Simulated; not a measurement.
Base system: BaZrO$_{3}$ in the cubic perovskite structure (space group Pm-3m, No. 221; a = 4.227 Å). Axes: x, y, z lie along the cube axes.

All numbers come from an electronic-structure code, PBE, PAW, cutoff 420 eV, no spin-orbit coupling.

Now apply this change: tensor shear ε_xy = +2.00 % (engineering shear γ = 0.0400); the atoms relax in the strained cell.

**Question.** How does this affect the stress?

**Answer.** The stress (xx, yy, zz, yz, xz, xy; compression positive) comes out as (0.08, 0.08, 0.08, 0.00, 0.00, -3.35) GPa.

**Question.** Estimate the effect on the energy relative to the base.

**Answer.** The energy goes up by 6.3 meV/atom.

Whether these cells are dynamically stable was not tested.
